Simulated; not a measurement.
**By hand: formation energy of Ga2Cu (P4/mmm) from the elements**

This concerns the formation energy of Ga2Cu (P4/mmm) from the elements. Reaction: 2 Ga (Cmce) + Cu (fcc) → Ga2Cu (P4/mmm). Negative: the products are lower in energy. The value is per atom of the solid.

Ga2Cu (P4/mmm), 3 atoms in the cell; this is a cell whose start was taken from, or built on, an entry of a structure database, and that this text hasn't matched to a measured one; spin state with PBE: run without spin. Conventional cell: a = b = 2.861 Å, c = 5.844 Å, α = β = γ = 90.00°.

The program with PAW potentials; structures come from PBE relaxations, nuclei static, no net charge. The program runs with its PAW set soft_1. Other levels take these structures. The lattices are those relaxed with PBE, so at other levels the solids can be strained, which adds to the spread. A dispersion term (D3(BJ), or D4 for r2SCAN) was computed beside these levels and is taken off wherever the name lacks it. Space groups of crystals are read within 0.01 Å.

Total energies of the cells in eV, at zero smearing width. They compare only within one column; the weights balance every element.

| cell | atoms | weight | r2SCAN | RPBE |
|---|---|---|---|---|
| Ga2Cu (P4/mmm) | 3 | +2 | -14211.99985 | -14207.79010 |
| Ga (Cmce) | 4 | −1 | -15161.04051 | -15154.40928 |
| Cu (fcc) | 1 | −2 | -6631.24374 | -6630.37343 |

r2SCAN: 2 × (-14211.99985) − (-15161.04051) − 2 × (-6631.24374) = -0.472 eV; dividing by 6 atoms gives -0.08 eV/atom.

RPBE: 2 × (-14207.79010) − (-15154.40928) − 2 × (-6630.37343) = -0.424 eV; dividing by 6 atoms gives -0.07 eV/atom.

What follows from the r2SCAN value: A formula unit of Ga2Cu has 3 atoms, so it forms with -0.0786 × 3 = -0.236 eV, or -22.8 kJ/mol at 96.485 kJ/mol per eV.
